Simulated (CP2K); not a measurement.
## A short convergence ladder for KCl (Fm-3m, 2 atoms in the cell)

```yaml
crystal:
  lattice:
    - [4.43436, 0.00000, 0.00000]
    - [2.21718, 3.84027, 0.00000]
    - [2.21718, 1.28009, 3.62064]
  atoms:
    - { symbol: K, position: [0.00000, 0.00000, 0.00000] }
    - { symbol: Cl, position: [0.50000, 0.50000, 0.50000] }
```

Base method: PBE, GPW, DZVP-MOLOPT-SR-GTH basis, GTH-PBE potentials (GTH_POTENTIALS) (CP2K).

Base settings: CUTOFF = 500 Ry; REL_CUTOFF = 50 Ry; SMEAR/METHOD = FERMI_DIRAC; ELECTRONIC_TEMPERATURE = 232.09 K; KPOINTS/SCHEME = MONKHORST-PACK 3 3 3; XC_FUNCTIONAL = PBE; K/BASIS_SET = DZVP-MOLOPT-SR-GTH-q9; K/POTENTIAL = GTH-PBE-q9; Cl/BASIS_SET = DZVP-MOLOPT-SR-GTH-q7; Cl/POTENTIAL = GTH-PBE-q7.

**The size of the supercell around a displaced atom**

On KCl (Fm-3m, 4 atoms in the cell), and larger cells.

In this ladder: GAMMA_CENTERED = T.

Steps: 2 x 1 x 1 supercell, one Cl atom moved by 0.02 angstrom along z; 2 x 2 x 1 supercell, one Cl atom moved by 0.02 angstrom along z; and so on, with the mesh thinned in proportion.

Only quantities that move along the ladder and can be compared are tabulated.

| atoms | largest change of a force by the displacement (eV/Å) |
|---|---|
| 4 | 0.0377 |
| 8 | 0.0422 |
| 16 | 0.0412 |
| 24 | 0.0419 |

Smallest size that holds the largest change of a force by the displacement within 0.002 eV/Å of the last step, with all finer ones: 8; the step before is off by 0.0042 eV/Å.

On the base run: the starting cell has typed, rounded lattice constants, without a prior relaxation at this level. Its lattice was rescaled by up to half a per cent. Values carry the incompleteness of an atom-centred basis.

Left out of this page: 1 run of the series stopped by limits of time or memory.
